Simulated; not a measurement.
Consider GeS in the GeS type structure (space group Pnma, No. 62; a = 10.098 Å, b = 3.644 Å, c = 4.020 Å, as relaxed with PBEsol-D3(BJ); layered, stacked along the Cartesian x axis). Axes: x, y, z lie along a, b, c of the conventional cell.

Now apply this change: uniaxial strain ε_yy = −3.02 %, all other strain components held at zero; the atoms relax in the strained cell.

Levels (PAW, earlier PAW set): PBEsol-D3(BJ) (420 eV, without spin-orbit coupling); HSE06 (420 eV, no SOC); PBEsol+SOC (420 eV, spin-orbit coupling included).

One geometry, relaxed with PBEsol-D3(BJ), under each level:

```json
[
 {"level": "PBEsol-D3(BJ)", "band gap": "0.08 eV", "lowest conduction level above the VBM at special points": "Γ 0.10 eV; Y 0.62 eV; U 1.19 eV"},
 {"level": "HSE06", "band gap": "0.46 eV", "lowest conduction level above the VBM at special points": "Γ 0.46 eV; Y 1.03 eV; U 1.64 eV"},
 {"level": "PBEsol+SOC", "band gap": "0.08 eV", "lowest conduction level above the VBM at special points": "Γ 0.09 eV; Y 0.61 eV; U 1.19 eV; S 1.23 eV"}
]
```

Single points use the geometry relaxed with PBEsol-D3(BJ). HSE06 was sampled on its mesh, a few special points and the semilocal edge points, so its gap is an upper bound. The spin-orbit shifts are approximate. No phonon test of stability was made. The D3 term's C6 switches between coordination references near this geometry, which can add small steps to energies. A zero or small gap of GeS under uniaxial strain ε_yy = −3.02 % can be the method's error rather than a property of the material, and part of it comes from the cell: PBEsol-D3(BJ) overbinds GeS, shortening c from 4.30 Å in the starting cell to 4.020 Å, and the HSE06 and spin-orbit gaps inherit this too short axis.
